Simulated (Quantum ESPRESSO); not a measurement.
Output of a Quantum ESPRESSO run (abridged):

```
     G-vector sticks info
     --------------------
     sticks:   dense  smooth     PW     G-vecs:    dense   smooth      PW
     Sum        3973    1999    607               104217    36773    6229

     bravais-lattice index     =            5
     lattice parameter (alat)  =      19.9089  a.u.
     unit-cell volume          =    1078.3885 (a.u.)^3
     number of atoms/cell      =            5
     number of atomic types    =            3
     number of electrons       =        48.00
     number of Kohn-Sham states=           29
     kinetic-energy cutoff     =      40.0000  Ry
     charge density cutoff     =     320.0000  Ry
     scf convergence threshold =      1.0E-11
     mixing beta               =       0.7000
     number of iterations used =            8  plain     mixing
     Exchange-correlation= PBESOL
                           (   1   4  10   8   0   0   0)

     crystal axes: (cart. coord. in units of alat)
               a(1) = (   0.201399  -0.116278   0.972583 )
               a(2) = (   0.000000   0.232556   0.972583 )
               a(3) = (  -0.201399  -0.116278   0.972583 )

     reciprocal axes: (cart. coord. in units 2 pi/alat)
               b(1) = (  2.482629 -1.433346  0.342730 )
               b(2) = (  0.000000  2.866693  0.342730 )
               b(3) = ( -2.482629 -1.433346  0.342730 )

     ./Bi_pbe_v1.uspp.F.UPF
     Pseudo is Ultrasoft + core correction, Zval = 15.0
     Using radial grid of  899 points,  6 beta functions with:
     Q(r) pseudized with  6 coefficients,  rinner =    1.000   1.000   1.000
                                                       1.000   1.000

     ./Te_pbe_v1.uspp.F.UPF
     Pseudo is Ultrasoft + core correction, Zval =  6.0
     Using radial grid of  891 points,  5 beta functions with:
     Q(r) pseudized with  6 coefficients,  rinner =    1.800   1.800   1.800
                                                       1.800   1.800

     ./Se_pbe_v1.uspp.F.UPF
     Pseudo is Ultrasoft + core correction, Zval =  6.0
     Using radial grid of  877 points,  6 beta functions with:
     Q(r) pseudized with  8 coefficients,  rinner =    1.300   1.300   1.300
                                                       1.300   1.300

     atomic species   valence    mass     pseudopotential
     Bi               15.00   208.98040     Bi( 1.00)
     Te                6.00   127.60000     Te( 1.00)
     Se                6.00    78.97100     Se( 1.00)

      6 Sym. Ops. (no inversion) found

   Cartesian axes

     site n.     atom                  positions (alat units)
         1        Bi     tau(   1) = (   0.0000000  -0.0000000   1.7696527  )
         2        Bi     tau(   2) = (   0.0000000  -0.0000000   1.1577424  )
         3        Te     tau(   3) = (   0.0000000  -0.0000000   0.6271993  )
         4        Se     tau(   4) = (   0.0000000  -0.0000000   0.0070901  )
         5        Se     tau(   5) = (   0.0000000  -0.0000000   2.2738514  )

     number of k points=    13  Fermi-Dirac smearing, width (Ry)=  0.0037
                       cart. coord. in units 2pi/alat
        k(    1) = (   0.0000000   0.0000000   0.0000000), wk =   0.0312500
        k(    2) = (  -0.6206572  -0.3583366   0.0856825), wk =   0.1875000
        k(    3) = (   1.2413145   0.7166732  -0.1713650), wk =   0.0937500
   [... 10 lines left out ...]

     Dense  grid:   104217 G-vectors     FFT dimensions: ( 120, 120, 120)

     Smooth grid:    36773 G-vectors     FFT dimensions: (  81,  81,  81)

     Initial potential from superposition of free atoms

     starting charge      45.9996, renormalised to      48.0000

     negative rho (up, down):  8.677E-02 0.000E+00

     Self-consistent Calculation

     iteration #  1     ecut=    40.00 Ry     beta= 0.70
     Davidson diagonalization with overlap
     ethr =  1.00E-02,  avg # of iterations =  2.4

     negative rho (up, down):  7.880E-02 0.000E+00

     total energy              =    -482.20635959 Ry
     estimated scf accuracy    <       0.96672641 Ry

     iteration #  2     ecut=    40.00 Ry     beta= 0.70
     Davidson diagonalization with overlap
     ethr =  2.01E-03,  avg # of iterations =  3.0

     negative rho (up, down):  8.075E-02 0.000E+00

     total energy              =    -481.90452250 Ry
     estimated scf accuracy    <       2.77304538 Ry

     iteration #  3     ecut=    40.00 Ry     beta= 0.70
     Davidson diagonalization with overlap
     ethr =  2.01E-03,  avg # of iterations =  4.3

     negative rho (up, down):  8.319E-02 0.000E+00

     total energy              =    -482.28950517 Ry
     estimated scf accuracy    <       3.23658809 Ry

   [... 9 blocks of this kind left out ...]

     iteration # 13     ecut=    40.00 Ry     beta= 0.70
     Davidson diagonalization with overlap
     ethr =  8.30E-12,  avg # of iterations =  2.2

     negative rho (up, down):  8.333E-02 0.000E+00

     total energy              =    -482.62943718 Ry
     estimated scf accuracy    <          7.6E-11 Ry

     iteration # 14     ecut=    40.00 Ry     beta= 0.70
     Davidson diagonalization with overlap
     ethr =  1.59E-13,  avg # of iterations = 11.3

     negative rho (up, down):  8.333E-02 0.000E+00

     End of self-consistent calculation

          k = 0.0000 0.0000 0.0000 (  4545 PWs)   bands (ev):

   -16.1178 -16.1178 -16.1164 -16.1054 -16.1054 -16.0479 -16.0479 -16.0366
   -16.0303 -16.0303  -7.1666  -6.2686  -5.2301  -2.3583  -1.6141   4.6879
     4.9728   4.9728   5.0920   5.3490   5.3490   6.0645   6.0645   6.6074
     7.1271   8.2068   8.2068   8.9216   9.3873

          k =-0.6207-0.3583 0.0857 (  4600 PWs)   bands (ev):

   -16.1258 -16.1122 -16.1113 -16.1072 -16.1029 -16.0529 -16.0395 -16.0361
   -16.0302 -16.0301  -6.6613  -5.8594  -4.9013  -2.8124  -2.1458   2.9158
     3.6154   3.9110   4.1012   4.8625   5.1966   5.7298   5.8683   6.3017
     7.9084   8.8586   8.9275   9.5644   9.9349

   [... 11 blocks of this kind left out ...]

     the Fermi energy is     6.8824 ev

!    total energy              =    -482.62943718 Ry
     estimated scf accuracy    <          6.5E-12 Ry
     smearing contrib. (-TS)   =      -0.00001272 Ry
     internal energy E=F+TS    =    -482.62942447 Ry

     The total energy is F=E-TS. E is the sum of the following terms:
     one-electron contribution =    -169.01527185 Ry
     hartree contribution      =     109.02537047 Ry
     xc contribution           =    -201.18849054 Ry
     ewald contribution        =    -221.45103255 Ry

     convergence has been achieved in  14 iterations

     negative rho (up, down):  8.333E-02 0.000E+00

     Forces acting on atoms (cartesian axes, Ry/au):

     atom    1 type  1   force =     0.00000000    0.00000000    0.00431171
     atom    2 type  1   force =     0.00000000   -0.00000000   -0.00218561
     atom    3 type  2   force =     0.00000000    0.00000000    0.00094792
     atom    4 type  3   force =     0.00000000    0.00000000   -0.00260500
     atom    5 type  3   force =     0.00000000    0.00000000   -0.00046902

     Total force =     0.005592     Total SCF correction =     0.000014

     negative rho (up, down):  8.333E-02 0.000E+00
          total   stress  (Ry/bohr**3)                   (kbar)     P=      -17.97
  -0.00011642   0.00000000   0.00000000          -17.13        0.00        0.00
   0.00000000  -0.00011642  -0.00000000            0.00      -17.13       -0.00
   0.00000000  -0.00000000  -0.00013371            0.00       -0.00      -19.67

   JOB DONE.
```

Question: What input produced this log?

Answer: Other spellings and defaults could give the same log, and not every line can be read from it. The input that was run (DFT, PBEsol, plane waves, SSSP 1.1.2 efficiency (PBE) pseudopotentials):

```fortran
&control
   calculation = 'scf',
   prefix = 'pwscf',
   outdir = './tmp/',
   pseudo_dir = './',
   tprnfor = .true.,
   tstress = .true.,
/
&system
   ibrav = 5,
   A = 10.535334192,
   cosAB = 0.91887655612,
   nat = 5,
   ntyp = 3,
   ecutwfc = 40,
   ecutrho = 320,
   occupations = 'smearing',
   smearing = 'fd',
   degauss = 0.0036749,
   input_dft = 'pbesol',
/
&electrons
   conv_thr = 1.0e-11,
/
ATOMIC_SPECIES
Bi   208.9804  Bi_pbe_v1.uspp.F.UPF
Te   127.6000  Te_pbe_v1.uspp.F.UPF
Se    78.9710  Se_pbe_v1.uspp.F.UPF
ATOMIC_POSITIONS crystal
Bi    0.606513000    0.606513000    0.606513000
Bi    0.396793000    0.396793000    0.396793000
Te    0.214960000    0.214960000    0.214960000
Se    0.002430000    0.002430000    0.002430000
Se    0.779317000    0.779317000    0.779317000
K_POINTS automatic
4 4 4  0 0 0
```

The starting cell comes from a database of computed structures (which also holds hypothetical and non-ambient phases and stackings), without a prior relaxation at this level.
